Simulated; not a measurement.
# H on the 1x1 (111) surface of fcc Pd, one in a 2x2 cell, started at the site 'hollow Pd-Pd-Pd over Pd at depth 2.3 Å'

Method: r2SCAN, at the PBE geometry (plane waves to 500 eV, PAW).

Set-up: 17 atoms, 6.8 Å thick at the start under the adsorbate (thin: gaps and levels are the slab's own); mesh 6x6x1; 0.1 eV smearing; dipole correction on; single point; on the structure that PBE left under its start's symmetry; no spin, no spin-orbit, no U, no dispersion correction. At the end it is bonded to 3 Pd. In PBE this state lies 0.05 eV over the lowest of the starts that converged ('hollow Pd-Pd-Pd over Pd at depth 4.5 Å').

- adsorption energy against ½ H2(g) at the same level = -0.64 eV
- work function of the top face = 5.36 eV
- change of the work function = 0.13 eV
- change of the step from the bottom to the top vacuum level, against the clean slab = 0.13 eV
- height of the binding atom over the mean of the host atoms within 0.3 Å of the top one = 0.803 Å
- nearest host atoms of the binding atom = Pd at 1.81 Å, Pd at 1.81 Å, Pd at 1.81 Å
- cost = about 4 core-minutes (a rough figure)

A negative adsorption energy means that the adsorbate is more stable on the surface than in its reference.
